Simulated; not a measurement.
Worked example: self-consistent single point of PbI2K2O4C2H2 (Amm2, 13 atoms in the cell) in the unnamed code.

Method of the run: LDA (PW92), default PAW files made with PBE (plane waves; the unnamed code).

The change in words: lattice scaled by 1.03; basis.ecutwfc: 30.9 Ry → 18.4 Ry. Reference geometry:
```xyz
13
Lattice="5.7055 0.0000 0.0000 0.0000 3.3304 6.6992 0.0000 -3.3304 6.6992" Properties=species:S:1:pos:R:3 pbc="T T T"
Pb     2.8527     0.0000     0.8604
I      2.8527     0.0000     8.7622
I      0.0000     0.0000     2.4411
K      0.0000     0.0000     6.6483
K      0.0000     0.0000    10.9412
O      1.7647     1.8770     5.7533
O      3.9408    -1.8770     5.7533
O      3.9408     1.8770     5.7533
O      1.7647    -1.8770     5.7533
C      2.8527     1.5933     5.2629
C      2.8527    -1.5933     5.2629
H      2.8527     1.1351     4.4708
H      2.8527    -1.1351     4.4708
```

Reference input (self-consistent single point, DFT, LDA (PW92), plane waves, default PAW files made with PBE): basis.ecutwfc = 30.9 Ry; kpoints.mp_grid.grid = 6 6 6; hamiltonian.xc = lda; hamiltonian.pseudopotentials = {kind: paw} (the program's default PAW files); scf.occupations.method = fermi_dirac; scf.occupations.width = 0.0073 Ry. This run's input differs from it in these lines:

Unnamed-code input:
```diff
@@ -3,5 +3,5 @@
   lattice:
-    - [5.705500, 0.000000, 0.000000]
-    - [0.000000, 3.330437, 6.699223]
-    - [0.000000, -3.330437, 6.699223]
+    - [5.876665, 0.000000, 0.000000]
+    - [0.000000, 3.430350, 6.900200]
+    - [0.000000, -3.430350, 6.900200]
   atoms:
@@ -21,3 +21,3 @@
 basis:
-  ecutwfc: 30.9 Ry
+  ecutwfc: 18.4 Ry
 kpoints:
```

Output, abridged:

```
SCF iter   1: F=—  HF=-32036.451926 eV  |F-HF|=—  |Δ(HF+E_count)|=         —  Δρ=3.74e-2  dr2=1.79e0  ethr=1.77e-3  ⟨swp⟩=8.7  Hψ=14921  notcnv=0  defer=25
all-band conjugate gradients solve this SCF's bands
preconditioner: auto → Resta (q_TF=auto, 2.301 Å⁻¹)
SCF iter   2: F=—  HF=-32035.867909 eV  |F-HF|=—  |Δ(HF+E_count)|=   5.84e-1  Δρ=1.21e-2  dr2=2.15e-1  ethr=1.77e-3  ⟨swp⟩=2.3  Hψ=6250  notcnv=0  defer=228
   [... lines left out ...]
SCF iter   5: F=—  HF=-32035.812121 eV  |F-HF|=—  |Δ(HF+E_count)|=   3.44e-4  Δρ=2.48e-4  dr2=9.19e-5  ethr=2.63e-6  ⟨swp⟩=2.1  Hψ=4386  notcnv=0  defer=232
SCF iter   6: F=—  HF=-32035.812140 eV  |F-HF|=—  |Δ(HF+E_count)|=   1.89e-5  Δρ=3.50e-5  dr2=5.05e-6  ethr=9.19e-8  ⟨swp⟩=2.1  Hψ=4543  notcnv=0  defer=232
SCF iter   7: F=—  HF=-32035.812141 eV  |F-HF|=—  |Δ(HF+E_count)|=   7.79e-7  Δρ=7.76e-6  dr2=3.39e-7  ethr=5.05e-9  ⟨swp⟩=2.4  Hψ=5281  notcnv=0  defer=232
SCF iter   8: F=-32035.812141 eV  HF=-32035.812141 eV  |F-HF|=6.76e-9  |Δ(HF+E_count)|=   5.62e-8  Δρ=2.26e-6  dr2=2.26e-8  ethr=1.00e-10  ⟨swp⟩=13.3  Hψ=16561  notcnv=0
SCF 1 converged in 8 iterations: F = -32035.812141 eV  dr2 = 2.26e-8
Free energy (F): -32035.812141 eV
Internal energy: -32035.812141 eV  (E = F + TS)
E sigma→0 (E₀):  -32035.812141 eV
Entropy (-TS):   -0.000000 eV (-0.000 meV/atom)
Fermi energy:    4.593366 eV
--- Forces (eV/Å), atoms counted from 1 ---
  atom   1  Pb     0.00000000    -0.00000000     0.09573461
  atom   2  I     -0.00000000     0.00000000     0.00336367
  atom   3  I      0.00000000    -0.00000000    -0.13198529
  atom   4  K      0.00000000    -0.00000000    -0.14518106
  atom   5  K     -0.00000000     0.00000000     0.25582001
  atom   6  O     -0.02563467     0.20745538     0.23063674
  atom   7  O      0.02563467    -0.20745538     0.23063674
  atom   8  O      0.02563467     0.20745538     0.23063674
   [... lines left out ...]
  atom  13  H      0.00000000     4.17806337    -7.18526994
--- Stress (GPa, compression-positive) ---
       -3.126903       0.000000      -0.000000
        0.000000      -0.507698      -0.000000
       -0.000000      -0.000000       4.920803
  P = ⅓ Tr σ = 0.4287 GPa (4.287 kbar)
  The stress holds the Pulay correction. Without it, at fixed plane waves, as pw.x and ABINIT print it: P = -35.0612 GPa
```

The run converged in 8 iterations. Against the reference run the free energy rises by 918 meV/atom, the pressure goes from 5.76 to 0.43 GPa, the largest force goes from 10.851 to 8.312 eV/Å and the gap on the mesh moves little (3.298 to 3.299 eV).

The starting cell comes from a database of published, mostly measured structures (it also holds non-ambient and calculated ones), without a prior relaxation at this level. Its lattice was rescaled by a random factor within 2.5 % of one. For this run, on top of that: lattice scaled by 1.03. Spin-orbit coupling is off. Forces in this geometry exceed 1 eV/Å. The unnamed code's pressure includes its estimate of the finite-basis (Pulay) stress. Without the estimate this run gives -35.06 GPa. The cutoff lies below the one recommended for these files: the rise in energy comes from the small basis, not from the expansion, and the pressure, which rests on a correction of some 35 GPa, isn't reliable.

Cost on one core of a shared machine: roughly 60 s.
